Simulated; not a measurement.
The complex W vacancy + Re on the W site in bcc W (the W site; W 2.76 Å away) and its isolated parts, neutral cells.

Calculation: PBE, PAW (plane waves to 420 eV). Cell and caveats: 54-site cell; 4×4×4 shifted k-points; no spin–orbit coupling; energies good to tenths of an eV; the relaxation kept the symmetry of the starting site.

```
defect            charge  E_f, elements as references (eV)
----------------  ------  --------------------------------
W vacancy              0                              3.11
Re on the W site       0                              0.18
```

Task: Is the complex bound, and by how much?

Result: The complex has E_f = 3.12 eV: 3.11 + 0.18 − (3.12) = 0.17 eV, within the error of this cell, so no clear binding.
